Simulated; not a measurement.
Pressure series in KBr

The parent structure is KBr in the rock salt structure (space group Fm-3m, No. 225; a = 6.705 Å).

Cell and atoms are relaxed at each pressure.

Levels (PAW): PBE (420 eV, no SOC); r2SCAN (500 eV, without spin-orbit coupling).

The base cell above is that of PBE; each level relaxes its own structures.

```csv
case,"shift of the gap caused by the change, PBE","shift of the gap caused by the change, r2SCAN"
pressure −2 GPa,-0.66 eV,___
pressure −1 GPa,-0.22 eV,-0.20 eV
pressure 0.3 GPa,+0.06 eV,+0.05 eV
pressure 0.7 GPa,+0.12 eV,___
pressure 1.5 GPa,+0.24 eV,+0.23 eV
pressure 3 GPa,+0.43 eV,+0.42 eV
pressure 5 GPa,+0.64 eV,+0.63 eV
pressure 7.5 GPa,+0.86 eV,___
```

**Question.** What belongs in the blanks?

**Answer.** 
- pressure −2 GPa, shift of the gap caused by the change, r2SCAN: -0.52 eV
- pressure 0.7 GPa, shift of the gap caused by the change, r2SCAN: +0.12 eV
- pressure 7.5 GPa, shift of the gap caused by the change, r2SCAN: +0.85 eV

The two levels nearly agree under compression and differ most at −2 GPa.

Load acts through the strain it causes; cell and atoms are relaxed under it. Whether these cells are dynamically stable was not tested. Competing high-pressure phases were not computed.
